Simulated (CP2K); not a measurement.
Input and output of a self-consistent single point for PbF₄ (I4/mmm, 5 atoms in the cell) (CP2K).

Level of theory: LDA (Pade form), GPW, DZVP-MOLOPT-PBE-GTH basis, GTH-PBE potentials (POTENTIAL_UZH) in CP2K 2026.2.

```yaml
crystal:
  lattice:
    - [5.03406, 0.00000, 0.00000]
    - [1.27486, 4.86996, 0.00000]
    - [-3.15446, -2.43498, 3.07604]
  atoms:
    - { symbol: Pb, position: [0.00000, 0.00000, 0.00000] }
    - { symbol: F, position: [0.74815, 0.74815, 0.00000] }
    - { symbol: F, position: [0.25185, 0.25185, 0.00000] }
    - { symbol: F, position: [0.50000, 0.00000, 0.50000] }
    - { symbol: F, position: [0.00000, 0.50000, 0.50000] }
```

Reference input (self-consistent single point, DFT PBEsol, GPW, DZVP-MOLOPT-PBE-GTH basis, GTH-PBE potentials (POTENTIAL_UZH)): CUTOFF = 550 Ry; REL_CUTOFF = 60 Ry; KPOINTS/SCHEME = MACDONALD 6 6 6 0.08333333333 0.08333333333 0.08333333333; XC_FUNCTIONAL = PBE:PBESOL; Pb/BASIS_SET = DZVP-MOLOPT-PBE-GTH-q4; Pb/POTENTIAL = GTH-PBE-q4; F/BASIS_SET = DZVP-MOLOPT-PBE-GTH-q7; F/POTENTIAL = GTH-PBE-q7; METHOD = GPW; EPS_DEFAULT = 1e-10; NGRIDS = 5; SCF_GUESS = ATOMIC. This run's input differs from it in these lines:

```diff
@@ -39,6 +39,3 @@
     &XC
-      &XC_FUNCTIONAL
-        &PBE
-          PARAMETRIZATION PBESOL
-        &END PBE
+      &XC_FUNCTIONAL PADE
       &END XC_FUNCTIONAL
```

The program printed (abridged):

```
 SCF WAVEFUNCTION OPTIMIZATION

  Step     Update method      Time    Convergence         Total energy    Change
     1 NoMix/Diag. 0.30E+00      -     1.47697290       -99.9747468762 -1.00E+02
     2 Broy./Diag. 0.30E+00      -     0.16703785       -96.3164214322  3.66E+00
     3 Broy./Diag. 0.30E+00      -     0.20205294       -99.4294720718 -3.11E+00
     4 Broy./Diag. 0.30E+00      -     0.15297112      -100.2535613768 -8.24E-01
     5 Broy./Diag. 0.30E+00      -     0.05119624       -99.9757539636  2.78E-01
     6 Broy./Diag. 0.30E+00      -     0.00447975      -100.1332927889 -1.58E-01
   [... 9 lines left out ...]
    16 Broy./Diag. 0.30E+00      -     0.00000021      -100.0733386456  6.79E-06
    17 Broy./Diag. 0.30E+00      -     0.00000028      -100.0733375439  1.10E-06
    18 Broy./Diag. 0.30E+00      -     0.00000010      -100.0733371393  4.05E-07
    19 Broy./Diag. 0.30E+00      -     0.00000002      -100.0733374983 -3.59E-07
  *** SCF run converged in    19 steps ***

  Overlap energy of the core charge distribution:               0.00000022858679
  Self energy of the core charge distribution:               -264.54147922689208
  Core Hamiltonian energy:                                     73.28187070135107
  Hartree energy:                                             110.33819523719814
  Exchange-correlation energy:                                -19.15192443857908

  Total energy:                                              -100.07333749833518

 ENERGY| Total FORCE_EVAL ( QS ) energy [hartree]           -100.073337512562972

 FORCES| Atomic forces [hartree/bohr]
 FORCES|   Atom     x               y               z               |f|
 FORCES|      1  3.35443027E-09  2.55335384E-09 -2.04609467E-09   4.68597073E-09
   [... lines left out ...]

 STRESS| Analytical stress tensor [bar]
 STRESS|                        x                   y                   z
 STRESS|      x       -9.48985984623E+02   7.25048409876E+03   2.34867826190E-02
 STRESS|      y        7.25048409876E+03  -4.74507255420E+03  -1.20050904826E-01
 STRESS|      z        2.34867826190E-02  -1.20050904826E-01  -1.03416975721E+04
 STRESS| 1/3 Trace                                            -5.34525203699E+03
```

The run converged in 19 iterations. Against the reference run the pressure goes from 1.59 to -0.53 GPa, the largest force goes from 0.123 to 0.290 eV/Å and the gap on the mesh goes from 1.605 to 1.583 eV.

The starting cell comes from a database of computed structures (which also holds hypothetical and non-ambient phases and stackings), without a prior relaxation at this level. Its lattice was rescaled by a random factor within 2.5 % of one. Spin-orbit coupling is off. Values carry the incompleteness of an atom-centred basis. The potentials were made for another functional than the one used.

Cost on one core of a shared machine: roughly 50 s.
